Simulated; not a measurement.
NH3 on the 1x1 (111) surface of fcc Pt, one in a 2x2 cell, energies for each (27.3 Å²). Energies are against NH3(g), without zero-point or thermal terms; each row is named by its start.

Calculation: PBE with D3(BJ) dispersion (plane waves to 420 eV, PAW).

Model: slab of 16 Pt atoms, 6.9 Å thick at the start under the adsorbate (thin: gaps and levels are the slab's own), 6x6x1 mesh, Fermi-Dirac 0.1 eV, dipole correction, 8 atoms held, the rest relaxed; each run with such symmetry as its start has (a threefold axis in the top and hollow runs, which bars sideways drift, so the hollow rows needn't be minima); no spin, no spin-orbit, no U.

A negative adsorption energy means that the adsorbate is more stable on the surface than in its reference. Starts that drift may end in the same place. Heights count from the host atoms within 0.3 Å of the top one.

| starting site | E_ads (eV) | height (Å) | nearest host atom (Å) | bonded to | Δ work function (eV) | lateral drift (Å) |
|---|---|---|---|---|---|---|
| top Pt | -0.96 | 2.18 | Pt 2.14 | Pt | -3.01 | 0.0 |
| hollow Pt-Pt-Pt over Pt at depth 2.3 Å | -0.27 | 2.74 | Pt 3.19 | none within bonding distance | -2.16 | 0.0 |
| hollow Pt-Pt-Pt over Pt at depth 4.6 Å | -0.27 | 2.75 | Pt 3.19 | none within bonding distance | -2.17 | 0.0 |
| bridge Pt-Pt (span 2.8 Å) | -0.96 | 2.17 | Pt 2.14 | Pt | -3.01 | 1.4 |
